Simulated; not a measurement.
## AgCl: pressure series

The parent structure is AgCl in the rock salt structure (space group Fm-3m, No. 225; a = 5.611 Å).

Cell and atoms are relaxed at each pressure.

Method: plane-wave PAW DFT at the PBE level (unnamed code 420 eV), scalar-relativistic without spin-orbit coupling.

```tsv
case	smallest direct gap	density	shortest interatomic distance
base	2.88 eV	5.39 g/cm³	5.302 bohr
pressure −2 GPa	2.74 eV	5.10 g/cm³	5.400 bohr
pressure −1 GPa	2.81 eV	5.25 g/cm³	5.348 bohr
pressure 0.9 GPa	2.94 eV	5.50 g/cm³	5.266 bohr
pressure 2.1 GPa	3.02 eV	5.63 g/cm³	5.224 bohr
pressure 4.5 GPa	3.17 eV	5.87 g/cm³	5.153 bohr
pressure 9 GPa	3.41 eV	6.24 g/cm³	5.050 bohr
pressure 15 GPa	3.68 eV	6.63 g/cm³	4.948 bohr
pressure 22.5 GPa	3.47 eV	7.03 g/cm³	4.851 bohr
pressure 30 GPa	3.27 eV	7.37 g/cm³	4.775 bohr
```

Load acts through the strain it causes; cell and atoms are relaxed under it. No phonon test of stability was made. Competing high-pressure phases were not computed.
